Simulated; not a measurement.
**Element substitutions in GaN**

Take GaN in the wurtzite structure (space group P6_3mc, No. 186; a = 3.2184 Å, c = 5.2432 Å) as the base.

Each row replaces one element on all its sites; cell and atoms are relaxed.

The values are results of PBE, PAW, 420 eV (no spin-orbit coupling), not measurements.

```json
[
 {"change": "base", "band gap": "1.71 eV", "volume per atom": "11.76 Å³"},
 {"change": "Ga → Al", "band gap": "4.03 eV", "volume per atom": "10.65 Å³"},
 {"change": "N → B", "band gap": "zero", "volume per atom": "14.14 Å³"},
 {"change": "Ga → B", "band gap": "5.23 eV", "volume per atom": "5.97 Å³"}
]
```

Whether these cells are dynamically stable was not tested. As relaxed here, GaB is a hypothetical phase, not in the database extracts checked. The final runs are not spin-polarised. GaB (to P6_3/mmc) changed shape or symmetry markedly on relaxing and may have left the parent's structure type.
